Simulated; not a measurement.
Start from P in the black-P type structure (space group Cmce, No. 64; a = 3.302 Å, b = 10.691 Å, c = 4.467 Å). Axes: x, y, z lie along a, b, c of the conventional cell.

Structures relaxed with r2SCAN+rVV10 (PAW, no spin-orbit coupling).

Base:

Simulated powder pattern, Co Kα, λ = 1.79026 Å (kinematic, ideal powder, no thermal factors, no anomalous dispersion; the 10 strongest lines at most, above 2 %, up to 2θ = 90°):

```json
[
 {"2θ (°)": "19.28", "I/Imax (%)": "42", "hkl": "(020)"},
 {"2θ (°)": "30.28", "I/Imax (%)": "57", "hkl": "(021)"},
 {"2θ (°)": "39.14", "I/Imax (%)": "36", "hkl": "(040)"},
 {"2θ (°)": "40.65", "I/Imax (%)": "100", "hkl": "(111)"},
 {"2θ (°)": "58.82", "I/Imax (%)": "17", "hkl": "(112)"},
 {"2θ (°)": "60.31", "I/Imax (%)": "10", "hkl": "(060)"},
 {"2θ (°)": "65.03", "I/Imax (%)": "35", "hkl": "(151)"},
 {"2θ (°)": "65.66", "I/Imax (%)": "12", "hkl": "(200)"},
 {"2θ (°)": "66.07", "I/Imax (%)": "32", "hkl": "(132)"},
 {"2θ (°)": "77.23", "I/Imax (%)": "13", "hkl": "(023)"}
]
```

After one change:

Simulated powder pattern, Co Kα, λ = 1.79026 Å (kinematic, ideal powder, no thermal factors, no anomalous dispersion; the 14 strongest lines at most, above 2 %, up to 2θ = 90°):

```json
[
 {"2θ (°)": "19.28", "I/Imax (%)": "73"},
 {"2θ (°)": "30.28", "I/Imax (%)": "100"},
 {"2θ (°)": "39.14", "I/Imax (%)": "64"},
 {"2θ (°)": "40.55", "I/Imax (%)": "91"},
 {"2θ (°)": "40.75", "I/Imax (%)": "84"},
 {"2θ (°)": "58.74", "I/Imax (%)": "14"},
 {"2θ (°)": "58.90", "I/Imax (%)": "16"},
 {"2θ (°)": "60.32", "I/Imax (%)": "18"},
 {"2θ (°)": "64.67", "I/Imax (%)": "31"},
 {"2θ (°)": "65.39", "I/Imax (%)": "31"},
 {"2θ (°)": "65.66", "I/Imax (%)": "20"},
 {"2θ (°)": "65.86", "I/Imax (%)": "29"},
 {"2θ (°)": "66.29", "I/Imax (%)": "27"},
 {"2θ (°)": "77.23", "I/Imax (%)": "23"}
]
```

Which change produced these results?
(A) uniaxial strain ε_zz = −1.95 %
(B) uniaxial strain ε_yy = −2.24 %
(C) tensor shear ε_xy = −0.63 %
(D) biaxial strain −0.56 %, plane normal [001]

C, tensor shear ε_xy = −0.63 %. Its volume per atom is 19.71 Å³ against 19.71 Å³, and its space group is P2_1/c (No. 14).

Relaxations can't break the symmetry they start with, and stability was not tested.
